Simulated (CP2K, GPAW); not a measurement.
A GPAW input for a self-consistent single point of FeS2 (P1, 6 atoms in the cell) (DFT PBE, plane waves, GPAW PAW datasets PBE (gpaw-data 1.0.1)):

```python
from ase import Atoms
from ase.units import GPa
from gpaw import GPAW

atoms = Atoms(['Fe', 'Fe', 'S', 'S', 'S', 'S'],
              cell=[[4.505724, 0.000000, 0.000000],
                    [0.000000, 5.494207, 0.000000],
                    [0.000000, 0.000000, 3.438836]],
              scaled_positions=[[0.496051, 0.494274, 0.503010],
                                [-0.008681, 0.013547, -0.001464],
                                [0.295942, 0.865884, 0.485900],
                                [0.710502, 0.122918, 0.497406],
                                [0.805993, 0.622594, 0.018116],
                                [0.200192, 0.380783, -0.002968]],
              pbc=True)

calc = GPAW(mode={'name': 'pw', 'ecut': 800},
            xc='PBE',
            kpts={'size': (4, 3, 5), 'gamma': True},
            occupations={'name': 'fermi-dirac', 'width': 0.0},
            nbands=-6,
            convergence={'bands': -4},
            symmetry={'symmorphic': False, 'tolerance': 0.0005},
            maxiter=150,
            txt='-')

atoms.calc = calc

energy = atoms.get_potential_energy()
print('Energy (eV):', round(energy, 6))
forces = atoms.get_forces()
print('Forces (eV/Ang):')
print(forces.round(5))
stress = atoms.get_stress()
print('Stress (GPa, Voigt):', (stress / GPa).round(4))
```

Give the CP2K input for the same structure, mesh, smearing and functional.

This is the input that was run; spellings and numerical settings could be chosen otherwise.

```
&GLOBAL
  PROJECT scf
  RUN_TYPE ENERGY_FORCE
  PRINT_LEVEL LOW
&END GLOBAL
&FORCE_EVAL
  METHOD Quickstep
  STRESS_TENSOR ANALYTICAL
  &DFT
    BASIS_SET_FILE_NAME BASIS_MOLOPT
    POTENTIAL_FILE_NAME GTH_POTENTIALS
    &QS
      METHOD GPW
      EPS_DEFAULT 1E-10
    &END QS
    &MGRID
      CUTOFF 600
      REL_CUTOFF 60
      NGRIDS 5
    &END MGRID
    &SCF
      SCF_GUESS ATOMIC
      EPS_SCF 1E-7
      MAX_SCF 100
      ADDED_MOS 10
      &DIAGONALIZATION
        ALGORITHM STANDARD
      &END DIAGONALIZATION
      &MIXING
        METHOD BROYDEN_MIXING
        ALPHA 0.4
        NBUFFER 8
        BETA 1.5
      &END MIXING
    &END SCF
    &KPOINTS
      SCHEME MONKHORST-PACK 4 3 5
      GAMMA_CENTERED T
    &END KPOINTS
    &XC
      &XC_FUNCTIONAL PBE
      &END XC_FUNCTIONAL
    &END XC
    &PRINT
      &MO
        EIGENVALUES T
        OCCUPATION_NUMBERS T
        NDIGITS 8
        FILENAME mo
        &EACH
          QS_SCF 0
        &END EACH
        ADD_LAST NUMERIC
      &END MO
      &MULLIKEN OFF
      &END MULLIKEN
    &END PRINT
  &END DFT
  &SUBSYS
    &CELL
      A 4.50572400 0.00000000 0.00000000
      B 0.00000000 5.49420700 0.00000000
      C 0.00000000 0.00000000 3.43883600
      PERIODIC XYZ
    &END CELL
    &COORD
      SCALED
      Fe       0.49605100     0.49427400     0.50301000
      Fe      -0.00868100     0.01354700    -0.00146400
      S        0.29594200     0.86588400     0.48590000
      S        0.71050200     0.12291800     0.49740600
      S        0.80599300     0.62259400     0.01811600
      S        0.20019200     0.38078300    -0.00296800
    &END COORD
    &KIND Fe
      BASIS_SET DZVP-MOLOPT-SR-GTH-q16
      POTENTIAL GTH-PBE-q16
    &END KIND
    &KIND S
      BASIS_SET DZVP-MOLOPT-SR-GTH-q6
      POTENTIAL GTH-PBE-q6
    &END KIND
  &END SUBSYS
  &PRINT
    &FORCES ON
    &END FORCES
    &STRESS_TENSOR ON
    &END STRESS_TENSOR
  &END PRINT
&END FORCE_EVAL
```

Basis settings and potentials, where a program has them, do not carry over. This input uses DFT PBE, GPW, DZVP-MOLOPT-SR-GTH basis, GTH-PBE potentials (GTH_POTENTIALS).

The starting cell comes from a database of computed structures (which also holds hypothetical and non-ambient phases and stackings), without a prior relaxation at this level. Its lattice was rescaled by a random factor within 2.5 % of one. For this run, on top of that: atoms moved at random.
